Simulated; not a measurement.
Consider the strain energy of Be, cell A over cell B. The value is E(A) − E(B), in meV per atom.

A: Be (hcp, P6₃/mmc), 2 atoms in the cell, strained: lattice held at the given values, k-point mesh 23×23×13 on the run's own vectors.
```yaml
crystal:
  lattice:
    - [2.26478, 0.00000, 0.00000]
    - [-1.13239, 1.96136, 0.00000]
    - [0.00000, 0.00000, 3.64558]
  atoms:
    - { symbol: Be, position: [0.33333, 0.66667, 0.75000] }
    - { symbol: Be, position: [0.66667, 0.33333, 0.25000] }
```

B: Be (hcp, P6₃/mmc), 2 atoms in the cell, strained: lattice held at the given values, k-point mesh 23×23×13 on the run's own vectors.
```
Be
1.0
    2.26478     0.00000     0.00000
   -1.13239     1.96136     0.00000
    0.00000     0.00000     3.57410
Be
2
Direct
  0.33333   0.66667   0.75000
  0.66667   0.33333   0.25000
```

Computed with an electronic-structure code (plane waves, PAW), the program's default PAW set, cutoff 420 eV, 500 eV for r2SCAN. The structures are at rest with PBE, within the held lattices; other levels are single points on them. Neutral cells; Fermi-Dirac smearing of at most 0.10 eV in the solids, energies taken to zero width. The lattices are those relaxed with PBE or held as stated, so at other levels the solids can be strained, which adds to the spread. A dispersion term (D3(BJ), or D4 for r2SCAN) was computed beside these levels and is taken off wherever the name lacks it. Nuclei at rest; no vibrational terms.

Give the value at the level r2SCAN.

5 meV/atom for A less B, so Be (hcp, P6₃/mmc) (B) lies lower.

List the value at the remaining levels and say how far they part.


```csv
Method,value (meV/atom),less r2SCAN
PBE,5,0
```

The levels span only 0 meV/atom, too little to tell them apart.

The program is a code for electronic structure.
